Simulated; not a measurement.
## Convergence test for CsTiMnOF5 (Imma, 18 atoms in the cell)

```
CsTiMnOF5
1.0
    6.59276    -3.69757     0.00000
    6.59276     3.69757     0.00000
   -4.42191     0.00000     6.22518
Cs Ti Mn O F
2 2 2 2 10
Direct
  0.12019   0.12019   0.87019
  0.87981   0.87981   0.12981
  0.50000   0.00000   0.50000
  0.00000   0.50000   0.50000
  0.50000   0.50000   0.00000
  0.50000   0.50000   0.50000
  0.77427   0.77427   0.52427
  0.22573   0.22573   0.47573
  0.58156   0.58156   0.83156
  0.41844   0.41844   0.16844
  0.39872   0.84586   0.19024
  0.60128   0.15414   0.80976
  0.15414   0.60128   0.80976
  0.84586   0.39872   0.19024
  0.39871   0.84587   0.55434
  0.60129   0.15413   0.44566
  0.15413   0.60129   0.44566
  0.84587   0.39871   0.55434
```
Moments meant for the start (each program seeds them in its own way; μB, in the order of the atoms Cs Cs Ti Ti Mn Mn O O F F F F F F F F F F): 0.0 0.0 0.0 0.0 4.0 4.0 0.0 0.0 0.0 0.0 0.0 0.0 0.0 0.0 0.0 0.0 0.0 0.0.

Method: PBEsol, default PAW files made with PBE (plane waves).

The starting cell comes from a database of computed structures (which also holds hypothetical and non-ambient phases and stackings), without a prior relaxation at this level. The magnetic order is the one reached from the typed start; others were not searched systematically. The parallel Mn moments of the start were not kept: the run at 420 eV ended antiferromagnetic, with Mn moments of about +4.1 and -4.1 μB and no total moment. In the base run, with a pressure of about -4 GPa the cell is away from its equilibrium volume at this level. The program's pressure includes its estimate of the finite-basis (Pulay) stress.

Held fixed: kpoints.mp_grid.grid = 3 3 3; hamiltonian.xc = pbesol; hamiltonian.pseudopotentials = {kind: paw} (the program's default PAW files); magnetization.spin_polarized = true; scf.occupations.method = gaussian; scf.occupations.width = 0.02 eV.

ΔF is the free energy per atom less that of the last row (840 eV).

The first pressure column holds the program's estimate of the finite-basis (Pulay) stress, which hides part of the cutoff error; the other is without it.

```
basis.ecutwfc  ΔF (meV/atom)  pressure (GPa)  largest force (eV/Å)  gap on the mesh (eV)  pressure at a fixed set of plane waves (GPa)  plane waves  iterations
-------------  -------------  --------------  --------------------  --------------------  --------------------------------------------  -----------  ----------
170 eV               17854.8           12.19                 2.449                 0.995                                       -488.62         1489          22
210 eV                6168.0           -4.98                 0.814                 1.879                                       -225.12         2081          22
250 eV                2060.0           -6.04                 0.691                 1.440                                        -98.52         2709          22
295 eV                 539.4           -4.53                 0.359                 1.305                                        -36.22         3499          22
335 eV                 142.6           -3.96                 0.331                 1.285                                        -14.70         4225          23
380 eV                   [?]           -3.92                 0.329                 1.288                                         -6.42         5059          24
420 eV                   [?]           -3.91                 0.324                 1.289                                         -4.43         5937          23
485 eV                  1.44           -3.90                 0.323                 1.290                                         -3.92         7391          24
545 eV                  1.10           -3.91                 0.323                 1.290                                         -3.93         8793          24
630 eV                  0.66           -3.91                 0.324                 1.290                                         -3.92        10893          24
735 eV                  0.45           -3.91                 0.324                 1.290                                         -3.93        13755          24
840 eV                  0.00           -3.92                 0.324                 1.290                                         -3.94        16783          24
```

Question: Complete the blanks.

Answer: 
- 380 eV, ΔF (meV/atom): 25.8
- 420 eV, ΔF (meV/atom): 5.1

Keys are those of the program.
